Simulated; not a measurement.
## Energy of the reaction between neutral defects in TiN (rock salt, Fm-3m): levels of theory

This concerns the energy of the reaction between neutral defects in TiN (rock salt, Fm-3m). Reaction: cell B → cell A + 1/2 N2 (gas). A negative value means that the right-hand side lies lower.

A: a supercell of 216 sites of TiN (rock salt, Fm-3m) with one empty N site amid 6 Ti; H on a N site (6 Ti at 2.19–2.24 Å); the closest two of these centres are 3.0 Å apart; partly filled levels (a metallic host or states in the gap) with PBE; an odd number of electrons; spin state with PBE: no moments.

B: a supercell of 216 sites of TiN (rock salt, Fm-3m) with H on a N site (6 Ti at 2.24 Å); partly filled levels (a metallic host or states in the gap) with PBE; spin state with PBE: run without spin.

Method: PAW, neutral cells at 0 K with nuclei at rest, on structures from PBE. The program runs with its default PAW set. Other levels take these structures. The lattices are those relaxed with PBE, so at other levels the solids can be strained, which adds to the spread. Larger cells are relaxed from a start prepared with the learned potential CHGNet, on a coarser mesh till forces fall under 0.03 eV/Å, which some starts already meet. A dispersion term (D3(BJ), or D4 for r2SCAN) was computed beside these levels and is taken off wherever the name lacks it. Cell A has symmetry Amm2 and got no random move, so less symmetric positions, which may lie lower, weren't tried. Cell B has symmetry Pm-3m and got no random move, so less symmetric positions, which may lie lower, weren't tried.

| Functional | value (eV) |
|---|---|
| PBE | 2.44 |
| PBE+D3(BJ) | … |
| r2SCAN+D4 | 3.26 |

**Question.** Fill in the missing entries.

**Answer.** 
- PBE+D3(BJ), value (eV): 2.88

The levels span 0.82 eV, from PBE (2.44) to r2SCAN+D4 (3.26).
